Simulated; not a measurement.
# ZnS: response to strain

Consider ZnS in the zinc blende structure (space group F-43m, No. 216; a = 5.443 Å). Axes: x, y, z lie along the cube axes.

Strains are applied to the cell and any free atomic positions relax.

The values are results of an electronic-structure code, PBE, PAW, cutoff 420 eV, spin-orbit coupling left out, earlier PAW set, not measurements.

Candidates:
(a) uniaxial strain ε_xx = −0.35 %
(b) isotropic strain +2.41 %
(c) uniaxial strain ε_xx = −5.50 %

Notes on the quantities. energy relative to the base: free energy F.

Q: Order them by energy relative to the base, highest first.

A: (b) isotropic strain +2.41 % (+21 meV/atom), (c) uniaxial strain ε_xx = −5.50 % (+19 meV/atom), (a) uniaxial strain ε_xx = −0.35 % (+0.1 meV/atom)

No phonon test of stability was made.
